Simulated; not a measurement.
MgCO₃ (R-3c, No. 167), treated with r²SCAN (PAW).

Numerical settings: plane-wave cutoff 560 eV, 10×10×10 k mesh, Fermi–Dirac smearing 0.01 eV, scalar-relativistic PAW data made under PBE.

Shape and atoms are relaxed at each volume.

Pressure at four volumes; x = ln(V/9.277 Å³). One pressure is withheld.

```csv
V (Å³/atom),x,P (GPa)
8.905,-0.0409,?
9.091,-0.0203,2.39
9.277,0.0000,-0.01
9.648,0.0392,-4.06
```

Q: Pass a parabola P(x) through the three rows shown, estimate the bulk modulus and its pressure derivative near zero pressure, and predict the withheld pressure.

A: Slopes between the rows: (-0.01 − (2.39))/(0.0000 − (-0.0203)) = -118.23 and (-4.06 − (-0.01))/(0.0392 − (0.0000)) = -103.32 GPa. Their difference over the span 0.0595 is c = 14.91/0.0595 = 250.6 GPa, so P(x) = 2.39 + (-118.23)(x − (-0.0203)) + 250.6 (x − (-0.0203))(x − (0.0000)). At the middle row B = −dP/dx = −[-118.23 + 250.6 × 0.0203] = 113.1 GPa, and B′ = dB/dP = 2c/B = 4.4. At x = -0.0409 the parabola gives 5.04 GPa; the run gives 5.07 GPa. The Birch–Murnaghan fit to the energies at all volumes has B0 = 113 GPa and B′ = 4.6.
